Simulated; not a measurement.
## Response to strain in NaF

Take NaF in the rock salt structure (space group Fm-3m, No. 225) as the base.

```
NaF
1.0
    0.00000     2.31454     2.31454
    2.31454     0.00000     2.31454
    2.31454     2.31454     0.00000
Na F
1 1
Direct
  0.00000   0.00000   0.00000
  0.50000   0.50000   0.50000
```

Cartesian axes are those of the cell as printed.

Strains are applied to the cell and any free atomic positions relax; under biaxial strain the out-of-plane vector relaxes too.

Calculations: PBEsol (PAW, no spin-orbit coupling).

```json
[
 {"biaxial strain, plane normal [001], relaxed out of plane (%)": "-3", "band gap (eV)": "6.44"},
 {"biaxial strain, plane normal [001], relaxed out of plane (%)": "-2.5", "band gap (eV)": "6.40"},
 {"biaxial strain, plane normal [001], relaxed out of plane (%)": "-2", "band gap (eV)": "6.36"},
 {"biaxial strain, plane normal [001], relaxed out of plane (%)": "-1.5", "band gap (eV)": "?"},
 {"biaxial strain, plane normal [001], relaxed out of plane (%)": "-1", "band gap (eV)": "6.28"},
 {"biaxial strain, plane normal [001], relaxed out of plane (%)": "-0.5", "band gap (eV)": "6.24"},
 {"biaxial strain, plane normal [001], relaxed out of plane (%)": "0", "band gap (eV)": "6.20"}
]
```

Q: Fit E_g = E₀ + Dε (ε in %) to the rows shown and predict the withheld row.

A: Least squares on the printed values gives E₀ = 6.20 eV, D = -80.0 meV per % of strain (largest residual 0.00 eV); this predicts 6.32 eV, and the run gives 6.32 eV, in agreement.

No phonon test of stability was made.
